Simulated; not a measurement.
Results of PBEsol-D3(BJ) (plane waves, PAW) for L1₀ (CuAu-type) FePd.

Numerical settings: plane-wave cutoff 520 eV, 20×20×16 k mesh (along the axes of the cell as run), Fermi–Dirac smearing 0.05 eV, spin-polarised with parallel moments, scalar-relativistic PAW data made under PBE.

The volume scan:

```
V (Å³/atom)  E − E_lowest (meV/atom)
-----------  -----------------------
12.306                         14.95
12.562                          3.58
12.819                          0.00
13.075                          3.31
13.332                         12.73
```

### Question
What bulk modulus B0 and pressure derivative B′ does a third-order Birch–Murnaghan fit give?

### Answer
V0 = 12.819 Å³/atom, B0 = 215 GPa, B′ = 5.1 (fit to the energies at full precision).

Shape and atoms are relaxed at each volume.

Note: the bulk modulus comes from volumes at which shape and atoms were relaxed.

Static lattice: no zero-point or thermal effects.

The result took about 12 core-minutes (a rough figure).

The program is an electronic-structure code.
